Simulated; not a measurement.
The reference is LiBr in the rock salt structure (space group Fm-3m, No. 225; a = 5.511 Å). Axes: x, y, z lie along the cube axes.

Computed with Kohn–Sham DFT with the PBE functional, run with PAW and 420 eV plane waves, no spin-orbit coupling.

Strains are applied to the cell and any free atomic positions relax.

One change was made to it. Results:

```csv
quantity,base,after
band gap,4.91 eV,4.87 eV
energy relative to the base (free energy F),0 meV/atom,+1.4 meV/atom
```

### Question
Which change produced these results?
(A) uniaxial strain ε_zz = +2.31 %
(B) uniaxial strain ε_xx = +3.82 %
(C) strain tensor (xx, yy, zz, yz, xz, xy) = (+1.39, −1.57, −0.57, +0.71, +0.76, −0.10) %

### Answer
C, strain tensor (xx, yy, zz, yz, xz, xy) = (+1.39, −1.57, −0.57, +0.71, +0.76, −0.10) %. For comparison, the band gap in the other runs: uniaxial strain ε_zz = +2.31 % gives 4.78 eV; uniaxial strain ε_xx = +3.82 % gives 4.70 eV.

Stability against distortions was not tested.
